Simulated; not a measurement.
**Lattice thermal conductivity of InP (zinc blende, F-43m)**

Method: the phonon Boltzmann equation with three-phonon and isotope scattering; PBE functional, plane-wave PAW; third-order constants from a 54-atom supercell out to 5.5 Å, harmonic mesh 6×6×6, k mesh 6×6×6, scattering mesh 15×15×15. Dynamical quadrupoles are not included, which affects long acoustic waves in this non-centrosymmetric crystal.

```tsv
T (K)	κ (W/m/K)	κ, relaxation time	coherences (mean)
100	310	300	0.0026
150	190	180	0.0051
200	140	130	0.0067
250	110	110	0.0078
300	91	89	0.0086
400	68	66	0.0098
500	55	53	0.011
600	46	44	0.012
800	34	33	0.014
1000	27	27	0.016
```

* **mean free path below which half of κ is carried at 300 K**: 690 nm
* **highest phonon frequency**: 9.7 THz
* **exponent n of κ ∝ T⁻ⁿ above 300 K**: 1.00

The result is for a perfect infinite crystal and omits four-phonon processes.

The crystal is held in this phase throughout; melting and phase transitions are not modelled.
